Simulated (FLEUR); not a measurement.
```
CELL_PARAMETERS angstrom
      4.48175     0.00000     0.00000
     -2.24087     3.88131     0.00000
      0.00000     0.00000    25.50380
ATOMIC_POSITIONS crystal
  Bi 0.65206 0.31464 0.31471
  Bi 0.99989 0.00592 0.37552
  Bi 0.32996 0.67301 0.46642
  Bi 0.67626 0.34081 0.53410
  Bi 0.99398 0.99602 0.62355
  Bi 0.34786 0.66960 0.68569
```

Level of theory: PBE, all-electron FLAPW (FLEUR, film geometry), scalar-relativistic valence.

The set-up and first iterations of a FLEUR log for the (001) slab of Bi (cut from a parent of space group no. 166; 6 atoms in the cell):

```
      Welcome to FLEUR        (www.flapw.de)
      MaX-Release 8.1          (www.max-centre.eu)

 ========== k-point set info ==========
 Selected k-point list: default-1
 k-point list type: mesh
 5 x 5 x 1
 Number of k points: 13

 ------------Calculation Setup---------------------------
 Number of basis functions:         1721
 Iteration:     1   Distance:       4.36487799 me/bohr^3
 Iteration:     2   Distance:       4.11751091 me/bohr^3
 Iteration:     3   Distance:       0.97066844 me/bohr^3
 Iteration:     4   Distance:       0.26438585 me/bohr^3
 Iteration:     5   Distance:       0.24708288 me/bohr^3
```

**Question.** How does the run end?

**Answer.** The run converged in 30 iterations. Its thresholds were met; that alone does not show that basis and mesh suffice. It ends on: free energy E − TS -3523584.6524 eV; Fermi level (on the code's own zero) -4.16 eV; largest force (vector length) 0.856 eV/Å. The log goes on:

```
   [... 21 lines left out ...]
 Iteration:    27   Distance:       0.00002397 me/bohr^3
 Iteration:    28   Distance:       0.00002006 me/bohr^3
 Iteration:    29   Distance:       0.00001407 me/bohr^3
 Iteration:    30   Distance:       0.00000989 me/bohr^3
 Reset of history
 Run finished successfully
 Stop message:
   Structural relaxation: new displacements generated

[file out, last iteration]
             iter=     31
[...]
          vacuum :                            -0.0031242528
 9990nmzxy=  100
 9992nmzdiff=  153
 9992nmzdiff=  153
          vacuum :                            -0.0329822470
          total density-effective poten   -2.3191766476E+05
          vacuum :                            -0.0274307690
          total charge density-energy d   -2.3924066378E+03
 Updated energy parameters for spin:           1
[...]
 fermi energy and band-weighting factors:
   [... 6 lines left out ...]

[...]
FERMIE:
          first approx. to ef    (T=0)  :  -0.159666 htr   (energy of the highest occ. eigenvalue)
          number of occ. states  (T=0)  :        586
          first approx. to seigv (T=0)  : -69.397884 htr
          sum of weights of occ. states :  45.040000
          sum of semicore charge        :   0.000000 e
   [... lines left out ...]
FERHIS:  Fermi-Energy by histogram:
          bandgap                     :   0.018393 htr
          charge neutrality (T=0)     :   0.080000    (zero if the highest occ. eigenvalue is "entirely" occupied)
     EF_NEWTON:  Adjust Fermi-Energy by Newton-Method.
 Direct bandgap for spin            1 :    2.6691955041341919E-002  Htr
 ---->    free energy=                   -129489.3476059927 htr
   [... lines left out ...]
                       FX_TOT= 0.003210 FY_TOT=-0.000838 FZ_TOT= 0.010961
 TOTAL FORCE FOR ATOM TYPE=  4  X= -4.185   Y=  2.500   Z=  1.634
                       FX_TOT=-0.003279 FY_TOT=-0.000232 FZ_TOT=-0.011969
 TOTAL FORCE FOR ATOM TYPE=  5  X= -0.034   Y= -0.029   Z=  5.945
                       FX_TOT= 0.007013 FY_TOT= 0.003021 FZ_TOT=-0.003258
 TOTAL FORCE FOR ATOM TYPE=  6  X=  4.345   Y= -2.423   Z=  8.940
                       FX_TOT=-0.007282 FY_TOT=-0.002714 FZ_TOT= 0.009906
```

For comparison: a first run was changed to give this one (atoms moved at random; dVac: 24.62 bohr → 24.4 bohr; dTilda: 27.12 bohr → 26.9 bohr), and from it to this one the free energy goes up by 16.7 meV/atom and the largest force goes from 0.354 to 0.856 eV/Å.

The starting cell has typed, rounded lattice constants, without a prior relaxation at this level. The slab is cut from that crystal, and its faces are unrelaxed. Its lattice was rescaled in the plane by a random factor within 2.5 % of one. For this run, on top of that: atoms moved at random. Spin-orbit coupling is off. Values depend on the basis (sphere radii, cutoffs, local orbitals), which need not be converged. The log's line on a gap gives a spacing of levels on this mesh, which the program prints for metals too.

FLEUR gives forces in its relaxation mode, with a further iteration, so its stop message speaks of a relaxation.

The run was DFT, PBE, all-electron FLAPW (FLEUR, film geometry), scalar-relativistic valence. Main settings of its input:

- Kmax: 3.9 1/bohr
- GmaxXC: 15.6 1/bohr
- xcFunctional: pbe
- jspins: 1
- l_soc: F
- mode: hist
- fermiSmearingEnergy: 0.00367493 Htr
- mesh (inpgen div1-3): 5 5 1
- inpgen gamma flag: false
- Gmax: 15.6 1/bohr
- numbands: 0
- maxIterBroyd: 40
